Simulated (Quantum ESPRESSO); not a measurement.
Quantum ESPRESSO 7.5, DFT, PBE, plane waves, SSSP 1.1.2 efficiency PBE: W(110) slab of 7 layers, 1x1, atoms displaced (W7), unrelaxed, 7 atoms. Basis and mesh were picked for this test and aren't claimed converged.

- cell = 3.17, 2.74, 25.43 Å; 90, 90, 54.7°
- distance to the nearest atom = 2.54 to 2.74 Å
- task = scf
- k mesh = 5×6×1
- ecutwfc = 45 Ry
- ecutrho = 360 Ry
- occupations = smearing
- smearing = mv
- degauss = 0.02 Ry
- conv_thr = 7e-09 Ry
- tprnfor = true
- tstress = false
- k-point pools (-nk) = 8
- diagonalization = david (default)
- k-points computed = 28
- bands = 59
- electrons = 98
- G-vectors of the density = 140185
- FFT grid = 40×32×300

Settings of this run: mixing_mode = TF, mixing_beta = 0.4, mixing_ndim = 8; 8 ranks.

```
SCF iteration  band solver's avg # of iterations (first pass)  estimated scf accuracy (Ry)
-------------  ----------------------------------------------  ---------------------------
1                                                         2.0                   1.82499877
2                                                         1.0                   0.61037254
3                                                         1.0                   0.11631468
4                                                         1.9                   0.05790455
5                                                         2.2                   0.02856909
6                                                         4.9                   0.01077933
7                                                         6.4                   0.00581035
8                                                         1.8                   0.00458517
9                                                         1.5                   0.00361019
10                                                        1.7                   0.00308272
11                                                        1.5                   0.00247309
12                                                        3.6                   0.00169198
13                                                        2.1                   0.00108953
14                                                        2.4                   0.00064057
15                                                        2.0                   0.00028396
16                                                        2.5                   0.00009740
17                                                        2.5                   0.00002810
18                                                        2.9                   0.00000538
19                                                        3.5                   0.00000288
20                                                        3.1                   0.00000078
21                                                        2.5                   0.00000052
22                                                        3.0                   0.00000026
23                                                        1.9                   0.00000023
24                                                        1.9                   0.00000019
25                                                        2.1                   0.00000013
26                                                        2.6                   0.00000005
27                                                        2.7                   0.00000001
28                                                        2.6                      7.5E-09
29                                                        2.9                      4.9E-09
```

It converged after 29 SCF iterations.

**Question.** Which change of one setting makes this cycle converge in far fewer steps?

**Answer.** One answer among several that fit: mixing_mode = local-TF (16 SCF iterations), all else kept. The other changes of this size gave: mixing_beta = 0.7 (25); mixing_mode = plain (26); mixing_beta = 1 (29); mixing_beta = 0.2 (51); mixing_beta = 0.1 (61). The first change moves the result by: energy equal as printed, forces (largest component) 0.56 meV/Å. Counts are of single runs.
